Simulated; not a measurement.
**One system, several functionals: MgS (rock salt), {100} plane, cut in the gap of 2.62 Å between MgS and MgS layers, slip along 1/2<110>**

Plane waves (420 eV; r2SCAN 500 eV), PAW. Every level runs on PBE's geometry and lattice, references too; where a level's own lattice differs, its energies carry a bias. One fault in a tilted cell, atoms relaxed along the normal alone, height held. The relaxation kept the symmetry of its start, so a lower minimum of less symmetry isn't excluded. Γ-centred 7×7×2 mesh, Fermi-Dirac smearing of 0.05 eV. No spin-orbit coupling.

```tsv
level	highest fault energy of the shifts 1/6, 1/3, 1/2 and 2/3 (J/m²)	pressure of the bulk reference at PBE's lattice (GPa)	cost of a single point against PBEsol's (rough)
LDA	0.98	-4.3	0.9
PBEsol	1.02	-2.0	1
PBE	1.06	0.0	like PBEsol
r2SCAN	1.14	-1.2	2
```
